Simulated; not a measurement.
## MgS: S on a Mg site (antisite)

The reference is an 8-atom supercell of MgS in the rock salt structure (space group Fm-3m, No. 225; a = 5.203 Å) at its relaxed geometry.

The change: a neutral S on a Mg site (antisite), atoms relaxed at fixed cell, starting from a slightly rattled geometry.

Calculations: Kohn–Sham DFT with the r2SCAN functional, run with PAW and 500 eV plane waves, without spin-orbit coupling. k-mesh 5×5×5 (Γ-centred); smearing 0.01 eV (Fermi–Dirac).

| quantity | base | changed | shift |
|---|---|---|---|
| pressure | 0.0 GPa | -0.3 GPa | -0.3 GPa |
| largest displacement of a host atom from its site in the perfect cell | – | 0.00 Å | – |
| mean distance from the defect site to its nearest host atoms | 2.60 Å | 2.60 Å | 0.00 Å |

Final structure:

```yaml
crystal:
  lattice:
    - [-5.20313, 0.00000, 0.00000]
    - [0.00000, 0.00000, 5.20313]
    - [0.00000, 5.20313, 0.00000]
  atoms:
    - { symbol: S, position: [0.99925, 0.99893, 0.99813] }
    - { symbol: S, position: [0.49942, 0.99927, 0.49824] }
    - { symbol: S, position: [0.49922, 0.49888, 0.99797] }
    - { symbol: S, position: [0.99920, 0.49897, 0.49806] }
    - { symbol: S, position: [0.49923, 0.49911, 0.49807] }
    - { symbol: Mg, position: [0.99921, 0.49889, 0.99805] }
    - { symbol: Mg, position: [0.99949, 0.99891, 0.49814] }
    - { symbol: Mg, position: [0.49921, 0.99874, 0.99833] }
```

Cost of the whole job for the changed cell (relaxation, final SCF and bands): roughly 8 core-minutes.

Other magnetic orders, which the real material may have, were not ruled out. The cell is small, so the values are those of an ordered compound at a high defect concentration; dilute-limit values will differ. The zero displacements come from the cell's size: the relaxation ended in the cubic structure (Pm-3m), where symmetry fixes every atom's site, so the neighbours can't move in or out as they could around an isolated antisite. Larger off-centre distortions were not tried. The mesh was chosen for an insulator and is coarse for the gapless case. The defect cell is spin-polarised and ends with 0.4 μB, a fractional moment that hangs on the mesh and smearing.
